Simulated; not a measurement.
## C on the 1x1 (001) (indexed on the two-atom tetragonal cell) surface of TiAl (cut with top plane Al), one in a 2x2 cell, started at the site 'bridge Al-Al (span 2.8 Å)'

Level of theory: PBE (plane waves to 420 eV, PAW).

Slab: 21 atoms, 7.9 Å thick at the start under the adsorbate (thin: gaps and levels are the slab's own); k 5x5x1, smearing 0.1 eV, dipole-corrected; 8 atoms held, the rest relaxed; symmetry of the start imposed; no spin, no spin-orbit, no U, no dispersion correction. At the end it is bonded to 2 Al. In PBE this state lies 2.32 eV over the lowest of the starts that converged ('hollow Al-Al-Al-Al over Ti at depth 1.9 Å').

```json
{
  "adsorption_energy_against_an_atom_of_graphite": "63.8 kcal/mol",
  "work_function_of_the_top_face": "4.84 eV",
  "change_of_the_work_function": "0.70 eV",
  "change_of_the_step_from_the_bottom_to_the_top_vacuum_level_against_the_clean_slab": "0.72 eV",
  "energy_released_by_relaxation": "0.35 eV",
  "height of the binding atom over the mean of the host atoms within 0.3 Å of the top one": "2.036 bohr",
  "nearest_host_atoms_of_the_binding_atom": "Al at 1.87 Å, Al at 1.87 Å, Ti at 3.28 Å",
  "largest_move_of_a_host_atom": "0.13 Å",
  "cost": "very roughly 3 core-minutes"
}
```

A negative adsorption energy means that the adsorbate is more stable on the surface than in its reference.
